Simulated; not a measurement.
The parent structure is GeF₄ (space group I-43m, No. 217; a = 5.631 Å).

Level of theory: PBEsol, PAW, 420 eV (without spin-orbit coupling).

For the base:

```
Quantity                                 Value
-----------------------------  ---------------
Band gap                               5.68 eV
Width of the top valence band          0.39 eV
Gap character                  indirect, H → Γ
```

One thing is altered: Co takes the place of Ge on all its sites; the structure is relaxed again.

Task: How does this affect the band gap?

Result: The band gap shrinks by 4.393 eV to 1.28 eV.

Task: What happens to the width of the top valence band?

Result: The width of the top valence band goes up by 0.90 eV (0.39 eV → 1.29 eV).

Task: What happens to the gap character?

Result: The gap character goes from indirect, H → Γ to direct at H.

Stability against distortions was not tested. As relaxed here, CoF4 is a hypothetical phase, not in the database extracts checked. No Hubbard U is applied and the magnetic state is the run's own (CoF4 ferromagnetic); other magnetic orders, which need larger cells, were not tried and can change the gap. Where the two band edges lie in opposite spin channels, the gap is a spin-flip gap.
